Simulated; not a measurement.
A structure of Pt 2H with hex-E stacking, 11 layers (in a parent form that need not be the stable one) off equilibrium:

```
CELL_PARAMETERS angstrom
      2.76772     0.00000     0.00000
     -1.38386     2.39691     0.00000
      0.00000     0.00000    26.14908
ATOMIC_POSITIONS crystal
  Pt 0.00000 0.00000 0.00000
  Pt 0.33333 0.66667 0.09091
  Pt 0.00000 0.00000 0.18182
  Pt 0.33333 0.66667 0.27273
  Pt 0.00000 0.00000 0.36364
  Pt 0.33333 0.66667 0.45455
  Pt 0.00000 0.00000 0.54545
  Pt 0.33333 0.66667 0.63636
  Pt 0.00000 0.00000 0.72727
  Pt 0.33333 0.66667 0.81818
  Pt 0.66667 0.33333 0.90909
```

All values below come from PBE (plane waves to 420 eV, PAW). No spin–orbit coupling. Its k-point mesh 27×27×4, Fermi–Dirac width 0.1 eV.

What forces act on the atoms (eV/Å, in the order given), and what is the pressure?


```
atom     Fx     Fy      Fz
----  -----  -----  ------
Pt1   0.000  0.000  -0.137
Pt2   0.000  0.000  -0.125
Pt3   0.000  0.000  -0.001
Pt4   0.000  0.000  -0.002
Pt5   0.000  0.000   0.002
Pt6   0.000  0.000  -0.002
Pt7   0.000  0.000   0.002
Pt8   0.000  0.000   0.001
Pt9   0.000  0.000   0.125
Pt10  0.000  0.000   0.137
Pt11  0.000  0.000   0.000
```

Pressure: -0.26 GPa.
